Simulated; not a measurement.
# By hand: reaction energy

Consider the reaction energy. Reaction: KFe2(CN)6 (F-43m) + K (bcc) → 2 KFe(CN)3 (Fm-3m). The sign is products less reactants.

KFe(CN)3 (Fm-3m), 16 atoms in the cell; this is a structure built by hand that this text hasn't matched to a measured one; spin state with PBE: no moments, so all Fe(II) is low spin. In real Prussian white the N-bound Fe(II) is high spin; that state isn't compared here, and the reaction energy holds only for the low-spin product. Conventional cell: a = b = c = 9.946 Å, α = β = γ = 90.00°.

KFe2(CN)6 (F-43m), 15 atoms in the cell; this is a structure built by hand that this text hasn't matched to a measured one; spin state with PBE: net moment 5.0 μB a cell. Conventional cell: a = 10.261 Å, b = 10.261 Å, c = 10.261 Å, α = 90.00°, β = 90.00°, γ = 90.00°.

Setting: static, neutral cells (PAW) whose structures rest at the PBE level. The program runs with its default PAW set. Other levels take these structures, unless marked own geometry. The lattices are those relaxed with PBE, so at other levels the solids can be strained, which adds to the spread. A dispersion term (D3(BJ), or D4 for r2SCAN) was computed beside these levels and is taken off wherever the name lacks it. No Hubbard U is applied. No search over spin orders was made beyond those shown. Where moments are parallel, another order may lie lower.

Total energies of the cells in eV, at zero smearing width. They compare only within one column; the weights balance every element.

```
cell               atoms  weight        r2SCAN  r2SCAN (own geometry)
-----------------  -----  ------  ------------  ---------------------
KFe(CN)3 (Fm-3m)      16      +1  -15878.17141           -15878.20493
KFe2(CN)6 (F-43m)     15      −1  -14332.41461           -14332.45367
K (bcc)                1      −1   -1542.47772            -1542.47893
```

r2SCAN: (-15878.17141) − (-14332.41461) − (-1542.47772) = -3.279 eV.

r2SCAN (own geometry): (-15878.20493) − (-14332.45367) − (-1542.47893) = -3.272 eV.

What follows from the r2SCAN value: Per mole of the reaction as written, -3.279 eV × 96.485 = -316.4 kJ.
